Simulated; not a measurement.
Levels about the gap of amorphous Ge20S40N3 (63 atoms in a cell of 1563 Å³, 2.95 g/cm³; zone centre alone, so wide bands show as single levels with stretches between that a denser mesh fills), at the geometry that PBE-D3(BJ) relaxed, where it gives 0.1 GPa on a denser mesh. The participation number counts the atoms over which a state spreads; weights are charges in smoothed Voronoi cells. The levels come from a single point, so bond lengths are those of that geometry. Method of the levels: PBE-D3(BJ), scalar-relativistic without spin-orbit coupling. Sampling: the zone centre alone; Fermi-Dirac width 0.05 eV; collinear spin, started from a total moment of 1 μB (at the end a net moment of 0.9 μB). In the spin-polarised cell the level spacing at the Fermi energy can part levels of unlike spin. The cell holds an odd number of electrons, so one level is filled in one spin only. The highest filled level (up) and the lowest empty one (down) lie 0.30 eV apart at the zone centre, which is a value of this cell and mesh.

It comes from a melt-quench run on a machine-learned potential (CHGNet), relaxed afterwards by DFT. N atoms were pushed apart under 1.9 Å during the dynamics, to hinder bonds among them. The hot cell started wider than the set density and was brought back towards it in steps. It is the lowest in DFT energy of 3 quenches. It is a model cell: composition and starting density were chosen by hand, and all elements were melted together. The geometry includes D3(BJ) dispersion. Its density started from a set value of 2.75 and ended at 2.95 g/cm³. Cooling (nominally 190 K/ps over its main leg) ran many orders faster than in experiment, which tends to leave more defects and strain. One small periodic cell is one sample of the glass; other quenches scatter about these values. Volume and shape were free in the relaxation.

```
E - E(highest filled), eV  filling  spin  participation number        largest on  weight S  weight Ge  weight N
-------------------------  -------  ----  --------------------  ----------------  --------  ---------  --------
-0.38                       filled    up                  24.6   S, 2 neighbours      0.72       0.23      0.05
-0.36                       filled    dn                  24.9   S, 2 neighbours      0.72       0.23      0.05
-0.32                       filled    up                  23.7   S, 2 neighbours      0.70       0.25      0.06
-0.31                       filled    dn                  24.0   S, 2 neighbours      0.68       0.25      0.07
-0.17                       filled    up                  13.7   S, 2 neighbours      0.62       0.28      0.11
-0.15                       filled    dn                  12.7   S, 2 neighbours      0.63       0.27      0.10
0.00                        filled    up                  11.6   S, 2 neighbours      0.64       0.25      0.11
0.30                         empty    dn                   8.8   S, 2 neighbours      0.60       0.27      0.13
0.91                         empty    up                  11.9  Ge, 4 neighbours      0.69       0.30      0.01
0.92                         empty    dn                  11.4  Ge, 4 neighbours      0.69       0.30      0.01
1.08                         empty    up                  20.7   S, 3 neighbours      0.65       0.32      0.03
1.11                         empty    dn                  20.7   S, 3 neighbours      0.65       0.32      0.03
1.28                         empty    up                  25.8  Ge, 4 neighbours      0.63       0.36      0.01
1.28                         empty    dn                  25.9  Ge, 4 neighbours      0.63       0.36      0.01
```

Most localised among these is the empty level at +0.30 eV, on a S atom, which has 2 neighbours (N 1.69 Å, Ge 2.42 Å).
